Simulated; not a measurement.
**Short convergence ladders for a (001) slab of As (cut from a parent of space group no. 166; 6 atoms in the cell)**

```
CELL_PARAMETERS angstrom
      3.77880     0.00000     0.00000
     -1.88940     3.27254     0.00000
      0.00000     0.00000    22.34792
ATOMIC_POSITIONS crystal
  As 0.00000 0.00000 0.37048
  As 0.66667 0.33333 0.31323
  As 0.66667 0.33333 0.52862
  As 0.33333 0.66667 0.47137
  As 0.33333 0.66667 0.68677
  As 0.00000 0.00000 0.62952
```

Base method: PBE (plane waves, PAW).

Base settings: basis.ecutwfc = 420 eV; kpoints.mp_grid.grid = 9 9 1; hamiltonian.xc = pbe; hamiltonian.pseudopotentials = {kind: paw} (the program's default PAW files); scf.occupations.method = fermi_dirac; scf.occupations.width = 0.1 eV.

The count of work is k-points × plane waves × bands × iterations; it is no time. 

**The k-point mesh**

Only quantities that move along the ladder and can be compared are tabulated.

| kpoints.mp_grid.grid | free energy less the last step's (meV/atom) | largest difference of a force vector from the last step's (eV/Å) | count of work / last |
|---|---|---|---|
| 2 2 1 | 424.53 | 0.984 | 0.041 |
| 3 3 1 | 31.16 | 0.546 | 0.049 |
| 4 4 1 | -19.50 | 0.298 | 0.057 |
| 5 5 1 | -12.40 | 0.192 | 0.071 |
| 6 6 1 | -7.82 | 0.117 | 0.10 |
| 7 7 1 | -4.54 | 0.073 | 0.11 |
| 9 9 1 | -1.04 | 0.019 | 0.17 |
| 10 10 1 | -0.52 | 0.004 | 0.20 |
| 12 12 1 | -0.12 | 0.007 | 0.27 |
| 14 14 1 | -0.07 | 0.006 | 0.34 |
| 16 16 1 | -0.07 | 0.002 | 0.43 |
| 19 19 1 | -0.02 | 0.001 | 0.57 |
| 22 22 1 | 0.00 | 0.001 | 0.74 |
| 26 26 1 | 0.00 | 0.000 | 1.0 |

Coarsest kpoints.mp_grid.grid that holds the forces within 0.02 eV/Å of the last step, with all finer ones: 9 9 1, at 0.17 of the last step's count of work; the step before is off by 0.073 eV/Å.

Coarsest kpoints.mp_grid.grid that holds the free energy within 2 meV/atom of the last step, with all finer ones: 9 9 1, at 0.17 of the last step's count of work; the step before is off by 4.5 meV/atom.

**The depth of the slab**

Surface energy = (E_slab − N e_bulk)/2A, with e_bulk from the bulk crystal on its finest mesh (891 k-points); errors per atom of slab and bulk, whose meshes differ, grow with N.

The mesh stays at the base's, so the ladder's end is converged at best in this setting alone.

Only quantities that move along the ladder and can be compared are tabulated.

| atoms | unrelaxed surface energy (J/m²) | count of work / last |
|---|---|---|
| 6 | 0.067 | 0.13 |
| 12 | 0.046 | 0.45 |
| 18 | 0.028 | 1.0 |

Smallest size that holds the unrelaxed surface energy within 0.02 J/m²: not settled: the last two steps still differ by 0.017 J/m², over half the tolerance, so the ladder does not show it.

On the base run: the starting cell has typed, rounded lattice constants, without a prior relaxation at this level. The slab is cut from that crystal, and its faces are unrelaxed. Its lattice was rescaled by up to half a per cent. Spin polarisation is off, though cut faces can carry moments; the slab shows no gap.

Keys are those of the program.
